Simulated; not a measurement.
Start of a relaxation of (Al,Ti)N alloy cell Al7TiN8 (rock salt start), prepared with a machine-learned potential:

```
CELL_PARAMETERS angstrom
      0.00000     4.10254     4.10254
      4.10254     0.00000     4.10254
      4.10254     4.10254     0.00000
ATOMIC_POSITIONS crystal
  Al 0.00003 0.99997 0.99991
  Al 0.00002 0.00000 0.49998
  Al 0.99998 0.50003 0.99996
  Al 0.00007 0.49994 0.49993
  Al 0.50007 0.99994 0.99993
  Al 0.49998 0.00003 0.49996
  Ti 0.50001 0.50000 0.99999
  Al 0.50003 0.49997 0.49991
  N  0.24274 0.24276 0.25726
  N  0.24995 0.25005 0.75017
  N  0.24274 0.75725 0.25726
  N  0.24274 0.75725 0.74277
  N  0.75724 0.24276 0.25727
  N  0.75724 0.24275 0.74276
  N  0.74993 0.75004 0.25017
  N  0.75724 0.75726 0.74276
```

These are PBE (plane waves to 420 eV, PAW) values and carry that method's errors. No spin–orbit coupling; the runs are not spin-polarised. Its k-point mesh 5×5×5, Fermi–Dirac width 0.05 eV.

Held fixed: nothing of the cell; free forces relaxed under 0.03 eV/Å.

Question: What does it relax into, and how much energy is released?

Answer: The energy falls by 0.018 eV, and the end has space group Fm-3m.

```
CELL_PARAMETERS angstrom
      0.00000     4.10481     4.10481
      4.10481     0.00000     4.10481
      4.10481     4.10481     0.00000
ATOMIC_POSITIONS crystal
  Al 0.00002 0.99999 0.99996
  Al 0.00001 0.00000 0.50000
  Al 0.00003 0.49998 0.99995
  Al 0.00001 0.49999 0.49996
  Al 0.50001 0.00000 0.99996
  Al 0.50003 0.99998 0.49995
  Ti 0.50000 0.50000 0.00000
  Al 0.50002 0.49999 0.49996
  N  0.24447 0.24449 0.25555
  N  0.24999 0.25001 0.75005
  N  0.24447 0.75552 0.25554
  N  0.24446 0.75553 0.74451
  N  0.75550 0.24449 0.25555
  N  0.75551 0.24448 0.74450
  N  0.74998 0.75001 0.25005
  N  0.75551 0.75553 0.74451
```
